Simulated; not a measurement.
The parent structure is Na$_{2}$Te in the anti-fluorite structure (space group Fm-3m, No. 225; a = 7.2460 Å). Axes: x, y, z lie along the cube axes.

Level of theory: Kohn–Sham DFT with the PBEsol functional, run with PAW and 420 eV plane waves, no SOC.

The change: tensor shear ε_xy = +1.43 % (engineering shear γ = 0.0286); the atoms relax in the strained cell.

Question: Predict the stress tensor and what it implies for the stiffness.

Answer: Stress of the strained cell less that of the base (GPa, compression positive):
```
   0.00   -0.34    0.00
  -0.34    0.00    0.00
   0.00    0.00    0.01
```

Then −Δσ/γ with γ = 2ε = 0.0286 gives secant stiffness values (nonlinear terms included at this strain): C66 ≈ 12 GPa.

No phonon test of stability was made.
